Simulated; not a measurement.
# Cubic perovskite BaHfO₃

Calculation: PBEsol (PAW).

Run with plane-wave cutoff 520 eV, 6×6×6 k mesh, scalar-relativistic PAW data made under PBE.

Cell: measured lattice: a = 4.171 Å, b = 4.171 Å, c = 4.171 Å, α = 90.00°, β = 90.00°, γ = 90.00°.

* **elastic constant C11**: 329 GPa
* **elastic constant C12**: 79.0 GPa
* **elastic constant C44**: 91.3 GPa
* **Voigt–Reuss–Hill bulk modulus**: 162 GPa
* **Voigt–Reuss–Hill shear modulus (Hill average)**: 104 GPa
* **Young modulus**: 256 GPa
* **Poisson ratio**: 0.237

Note: the cell isn't this level's own, so it is under some stress, which shifts stiffness and frequencies.

Elastic constants are with the ions relaxed.

Spin–orbit coupling is not included.

Cost on a shared machine: around 80 core-seconds (rough).
